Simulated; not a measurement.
Start from AlN in the wurtzite structure (space group P6_3mc, No. 186).

```xyz
4
Lattice="3.1138 0.0000 0.0000 -1.5569 2.6966 0.0000 0.0000 0.0000 4.9833" Properties=species:S:1:pos:R:3 pbc="T T T"
Al     0.0000     1.7978     4.9833
Al     1.5569     0.8989     2.4917
N      0.0000     1.7978     1.9037
N      1.5569     0.8989     4.3953
```

Cartesian axes are those of the cell as printed.

The values are results of Kohn–Sham DFT with the PBEsol functional, run with PAW and 420 eV plane waves, scalar-relativistic without spin-orbit coupling, not measurements.

One thing is altered: tensor shear ε_xz = +1.33 % (engineering shear γ = 0.0266), atoms relaxed at fixed cell.

Predict the stress tensor and what it implies for the stiffness.

Stress of the strained cell less that of the base (GPa, compression positive):
```
  -0.10    0.00   -2.95
   0.00    0.02    0.00
  -2.95    0.00    0.11
```

Then −Δσ/γ with γ = 2ε = 0.0266 gives secant stiffness values (nonlinear terms included at this strain): C55 ≈ 111 GPa.

No phonon test of stability was made.
